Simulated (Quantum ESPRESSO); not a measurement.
Output of a Quantum ESPRESSO run (abridged):

```
     Message from routine setup:
     using ibrav=0 with symmetry is DISCOURAGED, use correct ibrav instead
     G-vector sticks info
     --------------------
     sticks:   dense  smooth     PW     G-vecs:    dense   smooth      PW
     Sum        3497    1751    511               113355    40039    6289

     bravais-lattice index     =            0
     lattice parameter (alat)  =      10.4817  a.u.
     unit-cell volume          =     837.9617 (a.u.)^3
     number of atoms/cell      =           12
     number of atomic types    =            3
     number of electrons       =       120.00
     number of Kohn-Sham states=           72
     kinetic-energy cutoff     =      50.0000  Ry
     charge density cutoff     =     400.0000  Ry
     scf convergence threshold =      1.0E-09
     mixing beta               =       0.2000
     number of iterations used =            8  plain     mixing
     Exchange-correlation= SLA  PZ   NOGX NOGC
                           (   1   1   0   0   0   0   0)

     crystal axes: (cart. coord. in units of alat)
               a(1) = (  -0.501375   0.531356   0.682850 )
               a(2) = (   0.501375  -0.531356   0.682850 )
               a(3) = (   0.501375   0.531356  -0.682850 )

     reciprocal axes: (cart. coord. in units 2 pi/alat)
               b(1) = (  0.000000  0.940989  0.732225 )
               b(2) = (  0.997258  0.000000  0.732225 )
               b(3) = (  0.997258  0.940989  0.000000 )

     ./ni_lda_v1.4.uspp.F.UPF
     Pseudo is Ultrasoft + core correction, Zval = 18.0
     Using radial grid of  865 points,  6 beta functions with:
     Q(r) pseudized with 10 coefficients,  rinner =    0.980   0.980   0.980
                                                       0.980   0.980

     ./ni_lda_v1.4.uspp.F.UPF
     Pseudo is Ultrasoft + core correction, Zval = 18.0
     Using radial grid of  865 points,  6 beta functions with:
   [... lines left out ...]
         5        O      tau(   5) = (   0.5013749   0.5267651  -0.3333537  )
         6        O      tau(   6) = (  -0.0000000   0.0045909   1.0162036  )
         7        O      tau(   7) = (   0.0000000   0.5359469   0.3494963  )
         8        O      tau(   8) = (   0.5013749  -0.0045909   0.3333537  )
         9        O      tau(   9) = (   0.2846004   0.2656780  -0.0041790  )
        10        O      tau(  10) = (   0.2167744   0.2656780   0.6870290  )
        11        O      tau(  11) = (   0.7181493   0.2656780  -0.0041790  )
        12        O      tau(  12) = (  -0.2167744   0.2656780   0.6870290  )

     number of k points=    27  Methfessel-Paxton smearing, width (Ry)=  0.0073
                       cart. coord. in units 2pi/alat
        k(    1) = (   0.0000000   0.0000000   0.0000000), wk =   0.0080000
        k(    2) = (   0.1994516   0.1881977   0.0000000), wk =   0.0320000
        k(    3) = (   0.3989031   0.3763955   0.0000000), wk =   0.0320000
   [... 24 lines left out ...]

     Dense  grid:   113355 G-vectors     FFT dimensions: (  72,  72,  72)

     Smooth grid:    40039 G-vectors     FFT dimensions: (  48,  48,  48)

     Initial potential from superposition of free atoms

     starting charge     112.0000, renormalised to     120.0000
     Self-consistent Calculation

     iteration #  1     ecut=    50.00 Ry     beta= 0.20
     Davidson diagonalization with overlap
     ethr =  1.00E-02,  avg # of iterations =  5.1

     total energy              =   -1605.77438855 Ry
     estimated scf accuracy    <     130.93871010 Ry

     total magnetization       =     1.25 Bohr mag/cell
     absolute magnetization    =     2.07 Bohr mag/cell

     iteration #  2     ecut=    50.00 Ry     beta= 0.20
     Davidson diagonalization with overlap
     ethr =  1.00E-02,  avg # of iterations =  3.4

     total energy              =   -1627.29314308 Ry
     estimated scf accuracy    <      28.05787328 Ry

     total magnetization       =     0.73 Bohr mag/cell
     absolute magnetization    =     0.86 Bohr mag/cell

     iteration #  3     ecut=    50.00 Ry     beta= 0.20
     Davidson diagonalization with overlap
     ethr =  1.00E-02,  avg # of iterations =  2.0

     total energy              =   -1629.99051614 Ry
     estimated scf accuracy    <       4.17207160 Ry

   [... lines left out ...]
     estimated scf accuracy    <          1.4E-09 Ry

     total magnetization       =     4.98 Bohr mag/cell
     absolute magnetization    =     5.11 Bohr mag/cell

     iteration # 32     ecut=    50.00 Ry     beta= 0.20
     Davidson diagonalization with overlap
     ethr =  1.19E-12,  avg # of iterations =  2.1

     Magnetic moment per site  (integrated on atomic sphere of radius R)
     atom   1 (R=0.134)  charge= 14.8587  magn=  0.9940
     atom   2 (R=0.134)  charge= 14.8587  magn=  0.9940
     atom   3 (R=0.138)  charge= 14.9707  magn=  0.0827
     atom   4 (R=0.138)  charge= 14.9707  magn=  0.0827
     atom   5 (R=0.134)  charge=  4.8168  magn=  0.4473
     atom   6 (R=0.134)  charge=  4.8168  magn=  0.4473
     atom   7 (R=0.134)  charge=  4.8168  magn=  0.4473
     atom   8 (R=0.134)  charge=  4.8168  magn=  0.4473
     atom   9 (R=0.134)  charge=  4.8832  magn=  0.1329
     atom  10 (R=0.134)  charge=  4.8832  magn=  0.1329
     atom  11 (R=0.134)  charge=  4.8832  magn=  0.1329
     atom  12 (R=0.134)  charge=  4.8832  magn=  0.1329
     End of self-consistent calculation

 ------ SPIN UP ------------

          k = 0.0000 0.0000 0.0000 (  5003 PWs)   bands (ev):

   -96.7622 -96.7621 -96.3740 -96.3729 -57.6791 -57.6779 -57.4804 -57.4797
   -57.4510 -57.4503 -57.2901 -57.2829 -57.1537 -57.1398 -57.0416 -57.0391
   -11.7859 -10.5113 -10.0239 -10.0205  -9.9663  -9.8397  -9.8058  -9.7757
     0.1210   0.8419   1.2935   1.3342   1.5755   1.6268   1.6879   1.8857
     1.8896   1.9608   2.2156   2.8150   2.9298   3.0335   3.4963   3.9337
     4.0822   4.2125   4.6386   4.9669   5.0136   5.0804   5.1071   5.1123
     5.3575   5.4787   5.4869   5.4908   5.5631   5.7133   5.7983   5.9325
     6.2347   6.7025   7.3327   7.6300   7.6306   7.6599   7.6650   7.6947
     8.5406   8.9758   9.0759   9.2891  13.0133  16.7671  16.9600  17.4781

          k = 0.1995 0.1882 0.0000 (  5000 PWs)   bands (ev):

   -96.7622 -96.7621 -96.3739 -96.3730 -57.6790 -57.6780 -57.4803 -57.4798
   -57.4510 -57.4503 -57.2894 -57.2835 -57.1524 -57.1412 -57.0413 -57.0393
   -11.6391 -10.5731 -10.1115 -10.0864  -9.9648  -9.8632  -9.8028  -9.7726
     0.3522   1.0305   1.1998   1.4363   1.6008   1.6031   1.8716   1.8794
     1.9400   2.0459   2.4028   2.8321   3.0324   3.0486   3.5164   3.5458
     3.8419   4.1825   4.5605   4.7103   4.7788   4.8889   5.0634   5.1941
     5.3764   5.4082   5.5494   5.7370   5.7585   5.8215   5.9533   6.1024
     6.2624   6.6815   7.1595   7.2479   7.5195   7.5297   7.5814   7.6720
     8.2724   8.7297   9.0188   9.2107  13.6346  16.5771  17.1758  17.5921

   [... 25 blocks of this kind left out ...]

 ------ SPIN DOWN ----------

          k = 0.0000 0.0000 0.0000 (  5003 PWs)   bands (ev):

   -96.2587 -96.2576 -95.3752 -95.3751 -57.1498 -57.1316 -57.0966 -57.0935
   -56.9079 -56.9053 -56.2653 -56.2640 -56.2226 -56.2218 -56.1280 -56.1271
   -11.4361 -10.2712  -9.7753  -9.7736  -9.1650  -9.1639  -9.0375  -8.9731
     0.3522   1.0470   1.5837   1.6550   2.0408   2.0423   2.0687   2.1531
     2.3437   2.3983   2.6152   3.6420   3.6509   3.7894   4.0867   4.4859
     4.6205   4.8298   5.3385   5.3649   5.4715   5.4859   5.7066   5.7158
   [... lines left out ...]
     the Fermi energy is     7.4674 ev
!    total energy              =   -1630.21329125 Ry
     total magnetization       =     4.98 Bohr mag/cell
     absolute magnetization    =     5.11 Bohr mag/cell
   [... lines left out ...]

     convergence has been achieved in  32 iterations

     Forces acting on atoms (cartesian axes, Ry/au):

     atom    1 type  1   force =     0.00000000    0.00000000   -0.00303387
     atom    2 type  1   force =     0.00000000    0.00000000    0.00303387
     atom    3 type  2   force =     0.00000000    0.00000000    0.00000000
     atom    4 type  2   force =     0.00000000    0.00000000    0.00000000
     atom    5 type  3   force =     0.00000000    0.04500769    0.00183263
     atom    6 type  3   force =    -0.00000000   -0.04500769   -0.00183263
     atom    7 type  3   force =     0.00000000   -0.04500769    0.00183263
     atom    8 type  3   force =     0.00000000    0.04500769   -0.00183263
     atom    9 type  3   force =    -0.01579164    0.00000000    0.02523982
     atom   10 type  3   force =     0.01579164    0.00000000   -0.02523982
     atom   11 type  3   force =     0.01579164   -0.00000000    0.02523982
     atom   12 type  3   force =    -0.01579164    0.00000000   -0.02523982

     Total force =     0.108075     Total SCF correction =     0.000011

          total   stress  (Ry/bohr**3)                   (kbar)     P=     -155.12
  -0.00070448   0.00000000  -0.00000000         -103.63        0.00       -0.00
   0.00000000  -0.00135281  -0.00000000            0.00     -199.00       -0.00
  -0.00000000  -0.00000000  -0.00110621           -0.00       -0.00     -162.73

   JOB DONE.
```

**Question.** What input produced this log?

**Answer.** Other spellings and defaults could give the same log, and not every line can be read from it. The input that was run (DFT, LDA (PZ), plane waves, GBRV 1.5 ultrasoft (LDA) pseudopotentials):

```fortran
&control
  calculation = 'scf'
  outdir = './tmp/'
  pseudo_dir = './'
  tprnfor = .true.
  tstress = .true.
/
&system
  ibrav = 0
  nat = 12
  ntyp = 3
  ecutwfc = 50
  ecutrho = 400
  occupations = 'smearing'
  smearing = 'methfessel-paxton'
  degauss = 0.0073499
  nspin = 2
  starting_magnetization(1) = 0.111
/
&electrons
  conv_thr = 1.0d-9
  mixing_beta = 0.2
/
ATOMIC_SPECIES
Ni1   58.6934  ni_lda_v1.4.uspp.F.UPF
Ni2   58.6934  ni_lda_v1.4.uspp.F.UPF
O     15.9990  o_lda_v1.2.uspp.F.UPF
ATOMIC_POSITIONS crystal
Ni1   0.6271600000    0.8771600000    0.7500000000
Ni1   0.3728400000    0.1228400000    0.2500000000
Ni2   0.5000000000    0.5000000000    0.0000000000
Ni2   0.0000000000    0.5000000000    0.5000000000
O     0.2515900000    0.2559100000    0.9956800000
O     0.7484100000    0.7440900000    0.0043200000
O     0.7602300000    0.2559100000    0.5043200000
O     0.2397700000    0.7440900000    0.4956800000
O     0.2469400000    0.2807600000    0.5338200000
O     0.7530600000    0.7192400000    0.4661800000
O     0.2469400000    0.7131200000    0.9661800000
O     0.7530600000    0.2868800000    0.0338200000
K_POINTS automatic
5 5 5  0 0 0
CELL_PARAMETERS angstrom
  -2.7809550000     2.9472500000     3.7875350000
   2.7809550000    -2.9472500000     3.7875350000
   2.7809550000     2.9472500000    -3.7875350000
```

The starting cell comes from a database of computed structures (which also holds hypothetical and non-ambient phases and stackings), without a prior relaxation at this level. The magnetic order is the one reached from the typed start; others were not searched systematically. With a pressure of about -16 GPa the cell is away from its equilibrium volume at this level. Forces in this geometry exceed 1 eV/Å.
